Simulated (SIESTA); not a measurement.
SIESTA run on ZrCl3 (P6_3/mcm, 8 atoms in the cell): self-consistent single point without spin polarisation.

Level of theory: LDA PW92, numerical atomic orbitals TZP, PseudoDojo LDA standard norm-conserving potentials (rewritten from UPF to PSML) run with SIESTA.

The change in words: lattice scaled by 0.98. Reference geometry:
```
CELL_PARAMETERS angstrom
      6.53576     0.00000     0.00000
     -3.26788     5.66013     0.00000
      0.00000     0.00000     6.04864
ATOMIC_POSITIONS crystal
  Zr 0.00000 0.00000 0.50000
  Zr 0.00000 0.00000 0.00000
  Cl 0.68589 0.00000 0.75000
  Cl 0.31411 0.00000 0.25000
  Cl 0.68589 0.68589 0.25000
  Cl 0.31411 0.31411 0.75000
  Cl 0.00000 0.68589 0.75000
  Cl 0.00000 0.31411 0.25000
```

Reference input (self-consistent single point, DFT, LDA PW92, numerical atomic orbitals TZP, PseudoDojo LDA standard norm-conserving potentials (rewritten from UPF to PSML)): XC.functional = LDA; XC.authors = PW92; potentials = PseudoDojo LDA standard; PAO.BasisSize = TZP; PAO.EnergyShift = 0.01 Ry; MeshCutoff = 350 Ry; kgrid.MonkhorstPack = 5 5 5; OccupationFunction = MP; OccupationMPOrder = 0; ElectronicTemperature = 0.1 eV; MaxSCFIterations = 150; SCF.Mixer.Method = Pulay. This run's input differs from it in these lines:

```diff
@@ -10,7 +10,7 @@
 %endblock ChemicalSpeciesLabel
-LatticeConstant              6.535760 Ang
+LatticeConstant              6.405045 Ang
 %block LatticeVectors
      1.000000000    0.000000000    0.000000000
-    -0.500000000    0.866025374    0.000000000
-     0.000000000    0.000000000    0.925468499
+    -0.499999922    0.866025297    0.000000000
+     0.000000000    0.000000000    0.925468439
 %endblock LatticeVectors
@@ -18,10 +18,10 @@
 %block AtomicCoordinatesAndAtomicSpecies
-     0.000000000    0.000000000    3.024320000  1
+     0.000000000    0.000000000    2.963833500  1
      0.000000000    0.000000000    0.000000000  1
-     4.482812426    0.000000000    4.536480000  2
-     2.052947574    0.000000000    1.512160000  2
-     2.241406213    3.882229309    1.512160000  2
-     1.026473787    1.777904691    4.536480000  2
-    -2.241406213    3.882229309    4.536480000  2
-    -1.026473787    1.777904691    1.512160000  2
+     4.393156315    0.000000000    4.445750250  2
+     2.011888685    0.000000000    1.481916750  2
+     2.196578500    3.804584504    1.481916750  2
+     1.005944500    1.742346496    4.445750250  2
+    -2.196577815    3.804584504    4.445750250  2
+    -1.005944185    1.742346496    1.481916750  2
 %endblock AtomicCoordinatesAndAtomicSpecies
```

Log, with long lists cut:

```
        iscf     Eharris(eV)        E_KS(eV)     FreeEng(eV)     dDmax    Ef(eV) dHmax(eV)
   scf:    1    -5443.643606    -5444.669831    -5444.669831  1.353830 -2.791674  4.974292
   scf:    2    -5446.045950    -5445.505726    -5445.505726  0.090584 -3.261645  1.953016
   scf:    3    -5445.825595    -5445.685780    -5445.685780  0.075113 -3.487628  0.636546
   scf:    4    -5445.756873    -5445.728956    -5445.728964  0.066707 -3.603935  0.081352
   scf:    5    -5445.730875    -5445.730266    -5445.730282  0.005942 -3.615664  0.062952
   scf:    6    -5445.728003    -5445.729715    -5445.729742  0.003849 -3.588436  0.106207
   scf:    7    -5445.730501    -5445.730473    -5445.730499  0.001565 -3.604967  0.015555
   scf:    8    -5445.730445    -5445.730479    -5445.730506  0.000465 -3.601174  0.012750
   scf:    9    -5445.730492    -5445.730489    -5445.730517  0.000184 -3.602824  0.000037
   scf:   10    -5445.730489    -5445.730489    -5445.730517  0.000003 -3.602821  0.000012
SCF Convergence by DM+H criterion
max |DM_out - DM_in|         :     0.0000031639
max |H_out - H_in|      (eV) :     0.0000124817
SCF cycle converged after 10 iterations

Using DM_out to compute the final energy and forces

siesta: E_KS(eV) =            -5445.7305

siesta: E_KS - E_eggbox =     -5445.7305

siesta: Atomic forces (eV/Ang):
     1    0.000000    0.000000    0.000000
     2   -0.000000    0.000000   -0.000000
     3   -0.302392    0.000000    0.000000
     4    0.302392   -0.000000   -0.000000
     5   -0.151196   -0.261880   -0.000000
     6    0.151196    0.261880   -0.000000
     7    0.151197   -0.261882   -0.000000
     8   -0.151197    0.261882   -0.000000
   Tot   -0.000000    0.000000   -0.000000
   Max    0.302392
   Res    0.151197    sqrt( Sum f_i^2 / 3N )
   Max    0.302392    constrained

   [... lines left out ...]
siesta: FreeEng =     -5445.730517
   [... lines left out ...]
siesta:     0.012350    0.000000    0.000000
siesta:     0.000000    0.012350   -0.000000
siesta:     0.000000   -0.000000    0.005342

siesta: Cell volume =        210.600184 Ang**3

siesta: Pressure (static):
siesta:                Solid            Molecule  Units
siesta:          -0.00010906         -0.00007182  Ry/Bohr**3
siesta:          -0.01001382         -0.00659465  eV/Ang**3
siesta:         -16.04391417        -10.56578619  kBar
```

The run converged in 10 iterations. Against the reference run the free energy goes down by 36.1 meV/atom, the pressure goes from -5.22 to -1.60 GPa, the largest force goes from 0.416 to 0.302 eV/Å and the spacing between filled and empty levels on the mesh goes from 0.497 to 0.512 eV. That spacing is no true band gap: with 66 electrons in the cell, the 6_3 screw axis makes the highest filled and lowest empty bands touch at kz = 1/2, a plane that the 5 5 5 mesh misses. Without spin polarisation, this structure has no gap.

The starting cell comes from a database of computed structures (which also holds hypothetical and non-ambient phases and stackings), without a prior relaxation at this level. For this run, on top of that: lattice scaled by 0.98. Values carry the incompleteness of an atom-centred basis.

Cost on one core of a shared machine: roughly 30 s.
